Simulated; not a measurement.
System: interstitial Na in monoclinic ZrO2 with all lengths changed by +1 % (charge state +1). Calculation: PBE, PAW (plane waves to 420 eV).

96-site cell at the strained lattice (strain from the relaxed PBE one, atoms relaxed), the Γ point alone, smearing 0.01 eV, spin-restricted, no finite-size correction. No zero-point or tunnelling terms. The charge state is imposed; whether it is stable for some Fermi level was not computed. Sites that were not tried may lie lower.

Barriers: single points on a 2×2×2 k-point mesh shifted by half a step at the bands' geometries.

The step: one Na atom jumps by itself; the atom moves 3.47 Å along (0.00, 0.41, 0.50) of the unit cell; the moving atom starts with neighbours O at 2.07, O at 2.09, O at 2.19, O at 2.29, O at 2.40, O at 2.63, O at 2.68; Zr at 2.53 Å and ends with O at 2.07, O at 2.09, O at 2.19, O at 2.29, O at 2.40, O at 2.63, O at 2.68; Zr at 2.53 Å.

Problem. Estimate the migration barrier of this step that PBE, PAW returns for this input.

Solution. 2.21 eV, the same both ways. At the saddle the moving atom has neighbours O at 1.97, O at 2.00, O at 2.10, O at 2.14; Zr at 2.43 Å. The saddle point's order was not checked.
